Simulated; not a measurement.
We consider spinel HgCr2O4, described by RPBE (PAW).

Settings: plane-wave cutoff 520 eV, 8×8×8 k mesh, Fermi–Dirac smearing 0.01 eV, spin-polarised with parallel moments, scalar-relativistic PAW data made under PBE.

Cell (relaxed at this level):

```cif
data_Cr4Hg2O8
_chemical_formula_sum 'Cr4 Hg2 O8'
_space_group_name_H-M_alt 'P 1'
_space_group_IT_number 1
_cell_length_a 6.26252
_cell_length_b 6.26252
_cell_length_c 6.26252
_cell_angle_alpha 60.000
_cell_angle_beta 60.000
_cell_angle_gamma 60.000
loop_
_space_group_symop_operation_xyz
  'x, y, z'
loop_
_atom_site_label
_atom_site_type_symbol
_atom_site_fract_x
_atom_site_fract_y
_atom_site_fract_z
_atom_site_occupancy
Cr1 Cr 0.62500 0.12500 0.62500 1
Cr2 Cr 0.12500 0.62500 0.62500 1
Cr3 Cr 0.62500 0.62500 0.12500 1
Cr4 Cr 0.62500 0.62500 0.62500 1
Hg1 Hg 0.00000 0.00000 0.00000 1
Hg2 Hg 0.25000 0.25000 0.25000 1
O1 O 0.39664 0.81009 0.39664 1
O2 O 0.43991 0.85336 0.85336 1
O3 O 0.39664 0.39664 0.81009 1
O4 O 0.85336 0.43991 0.85336 1
O5 O 0.39664 0.39664 0.39664 1
O6 O 0.85336 0.85336 0.85336 1
O7 O 0.81009 0.39664 0.39664 1
O8 O 0.85336 0.85336 0.43991 1
```
Starting moments (μB, in the order of the record's atoms Cr Cr Cr Cr Hg Hg O O O O O O O O): 3.0 3.0 3.0 3.0 0.0 0.0 0.0 0.0 0.0 0.0 0.0 0.0 0.0 0.0.

Question: Give the computed bulk modulus and pressure derivative B′ of the bulk modulus.

Answer: 
- bulk modulus: 143 GPa
- pressure derivative B′ of the bulk modulus: 4.7

Note: the magnetic order was assumed, not searched for or taken from measurement; the volume lies 8 % above that of the published cell; functionals without U or exact exchange can leave correlated insulators metallic, so the missing gap need not be real.

Spin–orbit coupling is not included; it can open a gap where bands touch, and shift volumes and moduli.

The computed numbers hold no vibrational or temperature effects.

The result took roughly 22 core-minutes.
